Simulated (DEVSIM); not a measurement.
Device: Al/ZrO2/p-Si capacitor, at 300 K.

| layer (left to right) | material | thickness (nm) | Na (cm⁻³) |
|---|---|---|---|
| 1 | ZrO2 | 3.80 | - |
| 2 | Si | 2600 | 4.9e16 |

Metal gate on the left, work function 4.1 eV. Fixed charge at the semiconductor interface 3.9e11 cm⁻² (in units of +e); no interface traps.

This is a model device: material constants are rounded textbook-type values typed into the input, and sizes, dopings and lifetimes were drawn at random. Values at 300 K.

```csv
parameter,ZrO2,Si
gap (eV),5.7,1.124
affinity (eV),2.6,4.05
permittivity,25,11.7
Nc (cm⁻³),-,2.86e19
Nv (cm⁻³),-,3.1e19
```

Simulated with DEVSIM: 1D Poisson equation in equilibrium, Boltzmann statistics, complete ionisation; no quantum confinement or tunnelling. Metal contacts follow the ideal Schottky-Mott rule: no Fermi-level pinning, no interface dipoles.

Q: Tabulate band edges, carrier densities and field at -0.4 V on the gate.

A: Energies count from the Fermi level of the right contact; mesh points crowd at the junctions.

| x (μm) | Ec (eV) | Ev (eV) | n (cm⁻³) | p (cm⁻³) | field (V/cm) |
|---|---|---|---|---|---|
| 0.000 | 1.900 | -3.800 | < 1e2 | < 1e2 | 12000 |
| 0.0009558 | 1.901 | -3.799 | < 1e2 | < 1e2 | 12000 |
| 0.002209 | 1.903 | -3.797 | < 1e2 | < 1e2 | 12000 |
| 0.003313 | 1.904 | -3.796 | < 1e2 | < 1e2 | 12000 |
| 0.004704 | 0.462 | -0.662 | 4.9e11 | 2.4e8 | 84000 |
| 0.006845 | 0.480 | -0.644 | 2.5e11 | 4.7e8 | 83000 |
| 0.01120 | 0.515 | -0.609 | 6.3e10 | 1.8e9 | 79000 |
| 0.02551 | 0.621 | -0.503 | 1.0e9 | 1.1e11 | 69000 |
| 0.04922 | 0.762 | -0.362 | 4400000 | 2.6e13 | 51000 |
| 0.1008 | 0.925 | -0.199 | 8100 | 1.4e16 | 14000 |
| 0.2025 | 0.957 | -0.167 | 2400 | 4.9e16 | 88 |
| 0.5364 | 0.957 | -0.167 | 2400 | 4.9e16 | ≈ 0 |
| 1.090 | 0.957 | -0.167 | 2400 | 4.9e16 | ≈ 0 |
| 1.822 | 0.957 | -0.167 | 2400 | 4.9e16 | ≈ 0 |
| 2.312 | 0.957 | -0.167 | 2400 | 4.9e16 | ≈ 0 |
| 2.461 | 0.957 | -0.167 | 2400 | 4.9e16 | ≈ 0 |
| 2.537 | 0.957 | -0.167 | 2400 | 4.9e16 | ≈ 0 |
| 2.571 | 0.957 | -0.167 | 2400 | 4.9e16 | ≈ 0 |
| 2.592 | 0.957 | -0.167 | 2400 | 4.9e16 | ≈ 0 |
| 2.599 | 0.957 | -0.167 | 2400 | 4.9e16 | ≈ 0 |
| 2.602 | 0.957 | -0.167 | 2400 | 4.9e16 | ≈ 0 |
| 2.604 | 0.957 | -0.167 | 2400 | 4.9e16 | ≈ 0 |
